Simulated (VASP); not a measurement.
## TiN: energy against the displacement of an atom

TiN (rock salt, Fm-3m, 9.303 Å³/atom and stress up to 0.17 GPa in the relaxed cell, cube axes along x, y and z) under a displacement u of the N atom at (2.103, 2.103, 2.103) Å, one of 2 in the cell, and of all its periodic images, along (0, 0, 1). PBEsol in VASP (plane waves, PAW), 600 eV, 18×18×18 Γ-centred mesh, Methfessel-Paxton smearing 0.10 eV; the cell and the other atoms are held.

Here q stands for square of the displacement and y for E less E0.

```csv
square of the displacement (Å²),E less E0 (meV/cell)
0.0000,0.0
0.0004,2.3
0.0016,9.1
0.0049,28.0
0.0324,?
```

Problem. Fit y against q with a straight line, and predict the withheld value at q = 0.0324.

Solution. Means: q 0.0017250, y 9.85. About the means, the sum of products is 0.084715 and the sum of squares of q is 1.4827e-5; the slope is their ratio. Least squares gives y = -0.01 + 5713·q. Residuals (row less fit): 0.01, 0.02, -0.03, 0.02; standard error 0.03 (degrees of freedom: 2). By symmetry the energy is the same for u and −u. Twice the slope is the force constant of this zone-centre displacement, 11.43 ± 0.02 eV/Å². At the withheld row, y = -0.01 + 5713 × 0.0324 = 185.09 meV/cell. The calculation gives 189.4 meV/cell, 4.31 meV/cell above the prediction (2.3 % of the range of y in the table). The row lies outside the fitted rows, so this is an extrapolation. The scatter of the fitted rows lies at the last printed digit.

A polynomial of degree 2 through the 6 other runs of the series gives 188.9 there, so most of the miss is curvature that the fit leaves out. In a metal these values are sensitive to mesh and smearing; energies are taken to zero smearing, stresses follow the free energy. The runs aren't spin-polarised. For TiN: the electron count is odd and the run is not spin-polarised, which forces a metal. Rows are the converged runs of the series near zero and its far end, less any whose ions stayed unrelaxed beside relaxed ones; series whose fitted rows scatter by over a few per cent of the range, as at a crossing or softening among them, aren't shown in this form. Most that stay on the fit to the last digits aren't either.
